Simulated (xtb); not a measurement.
xtb 6.7.1, GFN2-xTB: Ca(acac)(k2OAc)(tmeda), 46 atoms. The geometry is a generated start, not checked to be a minimum at this level.

| Item | Value |
|---|---|
| method | GFN2-xTB |
| --acc | 1 (default) |
| --etemp (K) | 300 (default) |
| detailed input (--input) | none: ANC optimiser, Lindh (1995) Hessian, microcycle=20, maxdispl=1.0, hlow=0.01 (default) |
| basis functions | 112 |
| valence electrons | 114 |

The structure is relaxed from this start with --opt LEVEL for the levels crude, sloppy, loose, lax, normal, tight, vtight, extreme, once each. Up to the end of the extreme run atoms move by at most 0.93 Å along an axis.

Question: Choose the cheapest level whose final energy lies within 1 meV of that of extreme.

Answer: tight: 65 cycles against 108, ending 0.43 meV above.

```
level    cycles  energy above the extreme run (meV)  gradient norm (eV/Å)
-------  ------  ----------------------------------  --------------------
crude         1                                  17                  0.14
sloppy        1                                  17                  0.14
loose         1                                  17                  0.14
lax           5                                  15                 0.038
normal       46                                 1.6                 0.029
tight        65                                0.43                 0.017
vtight       89                               0.053                0.0080
extreme     108                                   —                0.0021
```
